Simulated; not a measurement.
**Pb, response to strain**

The parent structure is Pb in the fcc (Cu type) structure (space group Fm-3m, No. 225; a = 4.934 Å; relaxed with 0.1 eV smearing). Axes: x, y, z lie along the cube axes.

Strains are applied to the cell and any free atomic positions relax; under biaxial strain the out-of-plane vector relaxes too.

Method: PBEsol, spin-orbit coupling left out.

Notes on the quantities. energy relative to the base: free energy F.

| change | energy relative to the base | out-of-plane strain | shortest interatomic distance |
|---|---|---|---|
| base | 0 meV/atom | – | 348.9 pm |
| biaxial strain −2.08 %, plane normal [111], relaxed out of plane | +6.9 meV/atom | +1.92 % | 341.6 pm |
| biaxial strain −1.67 %, plane normal [111], relaxed out of plane | +4.3 meV/atom | +1.53 % | 343.1 pm |
| biaxial strain −1.25 %, plane normal [111], relaxed out of plane | +2.4 meV/atom | +1.14 % | 344.5 pm |
| biaxial strain −0.83 %, plane normal [111], relaxed out of plane | +1.0 meV/atom | +0.75 % | 346.0 pm |
| biaxial strain −0.42 %, plane normal [111], relaxed out of plane | +0.3 meV/atom | +0.37 % | 347.4 pm |
| biaxial strain +0.42 %, plane normal [111], relaxed out of plane | +0.3 meV/atom | -0.39 % | 348.5 pm |
| biaxial strain +0.83 %, plane normal [111], relaxed out of plane | +1.0 meV/atom | -0.76 % | 348.1 pm |
| biaxial strain +1.67 %, plane normal [111], relaxed out of plane | +3.7 meV/atom | -1.56 % | 347.3 pm |
| biaxial strain +2.08 %, plane normal [111], relaxed out of plane | +5.6 meV/atom | -1.96 % | 346.8 pm |

Stability against distortions was not tested.
